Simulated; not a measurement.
Starting geometry of a relaxation of a model of amorphous Ga24O39Y2, as a machine-learned potential (CHGNet) left it. It is a model cell: composition and starting density were chosen by hand, and all elements were melted together.

```yaml
crystal:
  lattice:
    - [9.36255, 0.00000, 0.00000]
    - [0.00000, 9.36255, 0.00000]
    - [0.00000, 0.00000, 9.36255]
  atoms:
    - { symbol: Ga, position: [0.88264, 0.64121, 0.67052] }
    - { symbol: Ga, position: [0.87983, 0.54869, 0.34529] }
    - { symbol: Ga, position: [0.55285, 0.82270, 0.17064] }
    - { symbol: Ga, position: [0.26252, 0.00423, 0.11113] }
    - { symbol: Ga, position: [0.54192, 0.59931, 0.50676] }
    - { symbol: Ga, position: [0.77341, 0.84887, 0.44271] }
    - { symbol: Ga, position: [0.58848, 0.47658, 0.00862] }
    - { symbol: Ga, position: [0.62423, 0.08815, 0.03165] }
    - { symbol: Ga, position: [0.69307, 0.40254, 0.67811] }
    - { symbol: Ga, position: [0.31772, 0.87168, 0.65144] }
    - { symbol: Ga, position: [0.05901, 0.33219, 0.59311] }
    - { symbol: Ga, position: [0.38451, 0.25990, 0.56852] }
    - { symbol: Ga, position: [0.15544, 0.10687, 0.76539] }
    - { symbol: Ga, position: [0.13143, 0.29017, 0.29651] }
    - { symbol: Ga, position: [0.42535, 0.38375, 0.27679] }
    - { symbol: Ga, position: [0.23815, 0.33613, 0.95591] }
    - { symbol: Ga, position: [0.05036, 0.81899, 0.89084] }
    - { symbol: Ga, position: [0.02093, 0.56221, 0.08599] }
    - { symbol: Ga, position: [0.89102, 0.97781, 0.14317] }
    - { symbol: Ga, position: [0.87855, 0.28103, 0.95534] }
    - { symbol: Ga, position: [0.25218, 0.69778, 0.32652] }
    - { symbol: Ga, position: [0.34240, 0.67519, 0.97328] }
    - { symbol: Ga, position: [0.08588, 0.99728, 0.43422] }
    - { symbol: Ga, position: [0.79220, 0.08893, 0.70936] }
    - { symbol: O, position: [0.24823, 0.13001, 0.95588] }
    - { symbol: O, position: [0.49220, 0.41940, 0.63017] }
    - { symbol: O, position: [0.89762, 0.97375, 0.34368] }
    - { symbol: O, position: [0.20922, 0.84208, 0.46101] }
    - { symbol: O, position: [0.33262, 0.07893, 0.64337] }
    - { symbol: O, position: [0.80310, 0.16809, 0.11365] }
    - { symbol: O, position: [0.14002, 0.65039, 0.95368] }
    - { symbol: O, position: [0.32669, 0.79156, 0.15934] }
    - { symbol: O, position: [0.58284, 0.35115, 0.15818] }
    - { symbol: O, position: [0.38758, 0.47732, 0.94447] }
    - { symbol: O, position: [0.38277, 0.82469, 0.85271] }
    - { symbol: O, position: [0.47328, 0.76449, 0.60127] }
    - { symbol: O, position: [0.74997, 0.91840, 0.62173] }
    - { symbol: O, position: [0.03217, 0.12612, 0.57505] }
    - { symbol: O, position: [0.68386, 0.60803, 0.68145] }
    - { symbol: O, position: [0.18918, 0.30971, 0.75417] }
    - { symbol: O, position: [0.71586, 0.37824, 0.88656] }
    - { symbol: O, position: [0.03982, 0.37454, 0.01365] }
    - { symbol: O, position: [0.90763, 0.69984, 0.48048] }
    - { symbol: O, position: [0.13115, 0.90569, 0.73685] }
    - { symbol: O, position: [0.40308, 0.56741, 0.35827] }
    - { symbol: O, position: [0.95305, 0.34920, 0.36469] }
    - { symbol: O, position: [0.69918, 0.48288, 0.42252] }
    - { symbol: O, position: [0.05993, 0.92280, 0.06183] }
    - { symbol: O, position: [0.72057, 0.90414, 0.07861] }
    - { symbol: O, position: [0.83666, 0.56043, 0.15030] }
    - { symbol: O, position: [0.56150, 0.67477, 0.02205] }
    - { symbol: O, position: [0.09232, 0.59864, 0.27113] }
    - { symbol: O, position: [0.63629, 0.05920, 0.84040] }
    - { symbol: O, position: [0.47293, 0.01858, 0.14002] }
    - { symbol: O, position: [0.62087, 0.77405, 0.34773] }
    - { symbol: O, position: [0.92009, 0.44672, 0.67014] }
    - { symbol: O, position: [0.26423, 0.35320, 0.16738] }
    - { symbol: O, position: [0.21875, 0.34160, 0.47174] }
    - { symbol: O, position: [0.16435, 0.09004, 0.27348] }
    - { symbol: O, position: [0.48375, 0.23405, 0.39434] }
    - { symbol: O, position: [0.87749, 0.74826, 0.83476] }
    - { symbol: O, position: [0.93919, 0.13174, 0.83932] }
    - { symbol: O, position: [0.73392, 0.22935, 0.58701] }
    - { symbol: Y, position: [0.71918, 0.26101, 0.34980] }
    - { symbol: Y, position: [0.61793, 0.81136, 0.80197] }
```

Calculation: PBE, scalar-relativistic without spin-orbit coupling (plane waves to 420 eV, PAW). Sampling: the zone centre alone; Fermi-Dirac width 0.02 eV; no spin polarisation. The cell may change its shape at fixed volume.

Neighbours within Ga-Ga 2.68 Å, Ga-O 2.56 Å, Ga-Y 3.21 Å, O-O 1.58 Å, O-Y 2.82 Å, Y-Y 3.74 Å count as bonded. Two cations that share two anions don't count as bonded, nor two that share one unless they lie closer than Ga-Ga 2.61 Å, Ga-Y 3.12 Å, Y-Y 3.64 Å.

**Question.** What does the relaxation do?

**Answer.** The energy falls by 10 meV/atom in 14 steps, and the largest force component goes from 0.34 to 0.012 eV/Å. The calculation finished and met its thresholds. Stress components of up to 0.5 GPa stay. Mean coordination at one set of cut-offs (metal atoms count anions alone where O, N, F or Cl are present): Ga 4.54 to 4.54, O 3.13 to 3.15, Y 6.50 to 7.00.

**Question.** Which 6 atoms move most, and how (Å, apart from the cell's own change and a common shift)?

**Answer.** 
```tsv
atom	dx	dy	dz
Ga7	0.38	0.15	0.32
O52	-0.15	0.15	-0.15
Ga5	-0.12	-0.17	0.16
O46	-0.09	0.07	-0.22
Ga9	-0.09	-0.05	0.22
O50	-0.15	0.00	-0.14
```
